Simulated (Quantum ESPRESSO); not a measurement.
Sensitivity of a calculation on MnTl2SnTe4 (I-42m, 8 atoms in the cell) to its settings

```
CELL_PARAMETERS angstrom
     -4.16304     4.16304     3.50166
      4.16304    -4.16304     3.50166
      4.16304     4.16304    -3.50166
ATOMIC_POSITIONS crystal
  Tl 0.50000 0.00000 0.50000
  Tl 0.00000 0.50000 0.50000
  Mn 0.50000 0.50000 0.00000
  Sn 0.00000 0.00000 0.00000
  Te 0.42620 0.42620 0.35880
  Te 0.57380 0.93260 0.00000
  Te 0.06740 0.06740 0.64120
  Te 0.93260 0.57380 0.00000
```
Moments meant for the start (each program seeds them in its own way; μB, in the order of the atoms Tl Tl Mn Sn Te Te Te Te): 0.0 0.0 4.0 0.0 0.0 0.0 0.0 0.0.

Base run A: PBEsol, SSSP 1.1.2 efficiency (PBE) pseudopotentials (Quantum ESPRESSO), self-consistent single point.

Its settings: ecutwfc = 50 Ry; ecutrho = 400 Ry; occupations = smearing; smearing = fd; degauss = 0.0073499 Ry; nspin = 2; input_dft = pbesol; K_POINTS = automatic 3 3 3 0 0 0; conv_thr = 1e-10 Ry; mixing_beta = 0.3.

The starting cell comes from a database of published, mostly measured structures (it also holds non-ambient and calculated ones), without a prior relaxation at this level. Its lattice was rescaled by a random factor within 2.5 % of one. Spin-orbit coupling is off. With one magnetic atom in the cell only a parallel order is possible.

ΔF is the free energy per atom less that of run A. A dash stands where there is no value to compare (another energy zero or no entropy term, no result, no spin, no clean gap, or a mesh too coarse for one). Absolute energies have different zeros for different potentials, functionals, Hubbard and dispersion terms and are not compared across them.

Run A gave: pressure (GPa) 0.95; largest force (eV/Å) 0.465; gap on the mesh (eV) 0.483; size of the net moment (μB/atom) 0.62; k-points 6.

Runs:
- B: conv_thr: 1e-10 Ry → 7.3e-12 Ry
- C: ecutwfc: 50 Ry → 20 Ry; ecutrho: 400 Ry → 160 Ry
- D: non-collinear run, moments along x (0 0 4 0 0 0 0 0 μB); nspin: 2 → default; noncolin: default → true; angle1(2): default → 90; angle2(2): default → -0
- E: input_dft: pbesol → rvv10 [rVV10]
- F: nosym: default → true
- G: diagonalization: default → rmm-paro
- H: tot_magnetization: default → 2
- I: mixing_beta: 0.3 → 0.2; mixing_mode: default → TF

Q: What does run C change against A?

A: The free energy rises by 2.24 eV/atom, the pressure goes from 0.95 to -53.68 GPa, the largest force moves little (0.465 to 0.464 eV/Å), the gap on the mesh goes from 0.483 to 0.501 eV and the size of the net moment stays at 0.62 μB/atom.

Q: What does run H change against A?

A: The free energy rises by 181 meV/atom, the pressure goes from 0.95 to -0.04 GPa, the largest force goes from 0.465 to 1.074 eV/Å and the size of the net moment goes from 0.62 to 0.25 μB/atom.

```csv
run,ΔF (meV/atom),pressure (GPa),largest force (eV/Å),gap on the mesh (eV),size of the net moment (μB/atom),k-points
A,0.00,0.95,0.465,0.483,0.62,6
B,0.00,0.95,0.465,0.483,0.62,6
C,2236.0,-53.68,0.464,0.501,0.62,6
D,0.00,0.94,0.465,0.483,0.62,12
E,–,4.37,0.741,0.490,0.62,6
F,0.00,0.94,0.465,0.483,0.62,14
G,0.00,0.94,0.465,0.483,0.62,6
H,181.5,-0.04,1.074,–,0.25,6
I,0.00,0.95,0.465,0.483,0.62,6
```
